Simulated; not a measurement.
**Cell size and the alloy Si3Sn ((Si,Sn))**

Plane-wave PAW runs of the program at PBE (with D3(BJ) for the tetradymite and GeS types), 420 eV, without spin–orbit coupling; cells and atoms relaxed; mixing enthalpies per site of the (first) mixed sublattice against end members in the same cell and mesh; gaps on sampled points. End members are held in the type of the alloy (here diamond), stable or not. Each size is a single arrangement, quasi-random (SQS) at 16 and 32 atoms and a random draw at 64, on k-meshes of 4×4×4, 3×3×3 and a half-shifted 2×2×2. The differences between rows thus mix arrangement and mesh with cell size, and the withheld values can only be estimated. The cost of a cell grows about as the cube of its size, less what the coarser mesh gives back.

```tsv
atoms	first-shell order (0 is random)	mixing enthalpy (meV)	gap (eV)
(1) 16	0.00	146	0.20
(2) 32	0.00	105	0.29
(3) 64	-0.04	[?]	[?]
```

Task: Some entries are withheld; supply them.

Result: 
- (3) 64, mixing enthalpy (meV): 114
- (3) 64, gap (eV): 0.25
